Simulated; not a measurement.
System: interstitial H in wurtzite AlN (charge state -1). Method: PBE, PAW (plane waves to 420 eV).

Settings: 192 host sites, the relaxed PBE lattice, the Γ point alone, smearing 0.01 eV, spin-restricted, no image-charge correction. No zero-point or tunnelling terms. The charge state is imposed; whether it is stable for some Fermi level was not computed. Sites that were not tried may lie lower.

Barriers: single points on a 2×2×2 k-point mesh shifted by half a step along c at the bands' geometries.

The step: a direct jump of one H atom; the atom moves 2.51 Å along (0.00, 0.00, 0.50) of the unit cell; the moving atom starts with neighbours 3 Al at 1.77; 6 N at 2.29 Å and ends with 3 Al at 1.77; 6 N at 2.29 Å.

**Question.** Give the migration barrier of this step at the level PBE, PAW.

**Answer.** 1.75 eV, the same both ways. At the saddle the moving atom has neighbours 2 Al at 1.84, Al at 1.85; 3 N at 2.04 Å. The saddle point's order was not checked, and it lies on a symmetry element of the cell, where a band can be held.
